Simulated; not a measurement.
An input for (SrTiO3)3/(SrHfO3)3 cubic perovskite (001) superlattice on SrHfO3 (SrHfO3 held in this type, which need not be the stable form; untilted and non-polar, as the cell's symmetry holds it, where a distortion can lie lower):

Input:
```yaml
crystal:
  lattice:
    - [4.150377411, 0.0, 0.0]
    - [0.0, 4.150377411, 0.0]
    - [0.0, 0.0, 23.879707712]
  atoms:
    - { symbol: Sr, position: [0.0, 0.0, 0.0] }
    - { symbol: O, position: [0.5, 0.5, 0.0] }
    - { symbol: Ti, position: [0.5, 0.5, 0.0797649] }
    - { symbol: O, position: [0.5, 0.0, 0.0797649] }
    - { symbol: O, position: [0.0, 0.5, 0.0797649] }
    - { symbol: Sr, position: [0.0, 0.0, 0.1595298] }
    - { symbol: O, position: [0.5, 0.5, 0.1595298] }
    - { symbol: Ti, position: [0.5, 0.5, 0.2392947] }
    - { symbol: O, position: [0.5, 0.0, 0.2392947] }
    - { symbol: O, position: [0.0, 0.5, 0.2392947] }
    - { symbol: Sr, position: [0.0, 0.0, 0.3190596] }
    - { symbol: O, position: [0.5, 0.5, 0.3190596] }
    - { symbol: Ti, position: [0.5, 0.5, 0.3988245] }
    - { symbol: O, position: [0.5, 0.0, 0.3988245] }
    - { symbol: O, position: [0.0, 0.5, 0.3988245] }
    - { symbol: Sr, position: [0.0, 0.0, 0.4785894] }
    - { symbol: O, position: [0.5, 0.5, 0.4785894] }
    - { symbol: Hf, position: [0.5, 0.5, 0.5654912] }
    - { symbol: O, position: [0.5, 0.0, 0.5654912] }
    - { symbol: O, position: [0.0, 0.5, 0.5654912] }
    - { symbol: Sr, position: [0.0, 0.0, 0.6523929] }
    - { symbol: O, position: [0.5, 0.5, 0.6523929] }
    - { symbol: Hf, position: [0.5, 0.5, 0.7392947] }
    - { symbol: O, position: [0.5, 0.0, 0.7392947] }
    - { symbol: O, position: [0.0, 0.5, 0.7392947] }
    - { symbol: Sr, position: [0.0, 0.0, 0.8261965] }
    - { symbol: O, position: [0.5, 0.5, 0.8261965] }
    - { symbol: Hf, position: [0.5, 0.5, 0.9130982] }
    - { symbol: O, position: [0.5, 0.0, 0.9130982] }
    - { symbol: O, position: [0.0, 0.5, 0.9130982] }
basis:
  ecutwfc: 420
  ecutrho_ratio: 4
  xc_grid: 2
kpoints:
  mp_grid: { grid: [6, 6, 1] }
hamiltonian:
  xc: pbe
  dispersion: none
  pseudopotentials: { kind: paw }
scf:
  n_extra_bands: 21
  occupations: { method: fermi_dirac, width: 0.01 }
output:
  forces: true
  stress: true
  eigenstates:
    kpoints:
      - [0, 0, 0]
      - [0, 0, 0.5]
      - [0.5, 0.5, 0]
      - [0.5, 0, 0]
      - [0, 0.5, 0]
    e_range: [-4.0, 6.0]
    localisation: true
relax:
  f_tol: 0.02
  max_steps: 60
  cell: { fix: [a, b, angles], stress_tol: 0.08 }
```

These are PBE (plane waves to 420 eV, PAW) values and carry that method's errors. No spin–orbit coupling; the runs are not spin-polarised. Its k-point mesh 6×6×1, Fermi–Dirac width 0.01 eV.

What does the end of the output print (band table and long remarks left out, numbers rounded to eight decimals)?


```
SCF converged after 6 iterations
Free energy (F): -86193.335356 eV
Harris-Foulkes:  -86193.335356 eV  (|F-HF|=1.46e-11)
Internal energy: -86193.335356 eV  (E = F + TS)
E sigma→0 (E₀):  -86193.335356 eV
Fermi energy:    10.580703 eV
--- Per-component energies (eV) ---
  E_band       = -1244.960895
  E_kinetic    = 6691.728855
  E_local      = -38092.857639  (includes V_loc(G=0)·N_el)
  E_nonlocal   = -1648.366639
  E_hartree    = 16381.082708
  E_xc         = -3570.681004
  E_vxc        = -3844.330132  (∫ρ·V_xc dr)
  E_paw        = -42928.066536  (= ΣΔE_a)
  E_vpaw       = 2886.654460  (= ΣTr[D̂ρ^β])
  E_aug_tail   = 0.044586  (compensation charges beyond the density's cutoff)
  E_ewald      = -23026.219687
  E_smearing   = 0.000000  (= −TS)
  E_closure    = 0.000000  (closes the sum)
  Σ components = -86193.335356   (vs F -86193.335356, Δ=0.00e0)
--- Forces (eV/Å), atoms counted from 1 ---
  atom   1  Sr     0.00000000     0.00000000     0.00013931
  atom   2  O      0.00000000     0.00000000    -0.00341768
  atom   3  Ti    0.00000000     0.00000000     0.00111879
  atom   4  O      0.00000000     0.00000000     0.00035043
  atom   5  O     0.00000000     0.00000000     0.00035043
  atom   6  Sr     0.00000000     0.00000000    -0.00085095
  atom   7  O      0.00000000     0.00000000     0.00154658
  atom   8  Ti     0.00000000     0.00000000     0.00000000
  atom   9  O      0.00000000     0.00000000     0.00000000
  atom  10  O      0.00000000     0.00000000     0.00000000
  atom  11  Sr     0.00000000     0.00000000     0.00085095
  atom  12  O      0.00000000     0.00000000    -0.00154658
  atom  13  Ti    0.00000000     0.00000000    -0.00111879
  atom  14  O      0.00000000     0.00000000    -0.00035043
  atom  15  O      0.00000000     0.00000000    -0.00035043
  atom  16  Sr     0.00000000     0.00000000    -0.00013931
  atom  17  O      0.00000000     0.00000000     0.00341768
  atom  18  Hf     0.00000000     0.00000000     0.00039909
  atom  19  O      0.00000000     0.00000000    -0.00063733
  atom  20  O     0.00000000     0.00000000    -0.00063733
  atom  21  Sr     0.00000000     0.00000000     0.00038998
  atom  22  O      0.00000000     0.00000000    -0.00062636
  atom  23  Hf     0.00000000     0.00000000     0.00000000
  atom  24  O      0.00000000     0.00000000     0.00000000
  atom  25  O      0.00000000     0.00000000     0.00000000
  atom  26  Sr     0.00000000     0.00000000    -0.00038998
  atom  27  O      0.00000000     0.00000000     0.00062636
  atom  28  Hf     0.00000000     0.00000000    -0.00039909
  atom  29  O      0.00000000     0.00000000     0.00063733
  atom  30  O     0.00000000     0.00000000     0.00063733
  max |Σ_I F_I| component: 1.73e-18 eV/Å
--- Stress (GPa, compression-positive) ---
       -6.879496       0.000000       0.000000
        0.000000      -6.879496       0.000000
        0.000000       0.000000       0.033048
  P = ⅓ Tr σ = -4.5753 GPa (-45.753 kbar)
--- Relaxed structure (6 steps of the walk, 5 accepted, 1 SCFs on fresh bases) ---
  F+E_penalty+E_count = -86193.33535579 eV   max|allowed force component| = 3.418e-3 eV/Å   (the final SCF, on the basis selected at the relaxed cell)
  cell:  # Å, volume = 412.1722 Å³
    - [4.15037741, 0.0, 0.0]
    - [0.0, 4.15037741, 0.0]
    - [0.0, 0.0, 23.92783898]
  atoms:
    - { symbol: Sr, position: [0.0, 0.0, 0.00166884] }
    - { symbol: O, position: [0.5, 0.5, -0.00027828] }
    - { symbol: Ti, position: [0.5, 0.5, 0.07886425] }
    - { symbol: O, position: [0.5, 0.0, 0.07909885] }
    - { symbol: O, position: [0.0, 0.5, 0.07909885] }
    - { symbol: Sr, position: [0.0, 0.0, 0.15994369] }
    - { symbol: O, position: [0.5, 0.5, 0.15936614] }
    - { symbol: Ti, position: [0.5, 0.5, 0.23929470] }
    - { symbol: O, position: [0.5, 0.0, 0.23929470] }
    - { symbol: O, position: [0.0, 0.5, 0.23929470] }
    - { symbol: Sr, position: [0.0, 0.0, 0.31864571] }
    - { symbol: O, position: [0.5, 0.5, 0.31922326] }
    - { symbol: Ti, position: [0.5, 0.5, 0.39972515] }
    - { symbol: O, position: [0.5, 0.0, 0.39949055] }
    - { symbol: O, position: [0.0, 0.5, 0.39949055] }
    - { symbol: Sr, position: [0.0, 0.0, 0.47692056] }
    - { symbol: O, position: [0.5, 0.5, 0.47886768] }
    - { symbol: Hf, position: [0.5, 0.5, 0.56636911] }
    - { symbol: O, position: [0.5, 0.0, 0.56619608] }
    - { symbol: O, position: [0.0, 0.5, 0.56619608] }
    - { symbol: Sr, position: [0.0, 0.0, 0.65211535] }
    - { symbol: O, position: [0.5, 0.5, 0.65257206] }
    - { symbol: Hf, position: [0.5, 0.5, 0.73929470] }
    - { symbol: O, position: [0.5, 0.0, 0.73929470] }
    - { symbol: O, position: [0.0, 0.5, 0.73929470] }
    - { symbol: Sr, position: [0.0, 0.0, 0.82647405] }
    - { symbol: O, position: [0.5, 0.5, 0.82601734] }
    - { symbol: Hf, position: [0.5, 0.5, 0.91222029] }
    - { symbol: O, position: [0.5, 0.0, 0.91239332] }
    - { symbol: O, position: [0.0, 0.5, 0.91239332] }
```

Cost: around 6 core-minutes (rough).
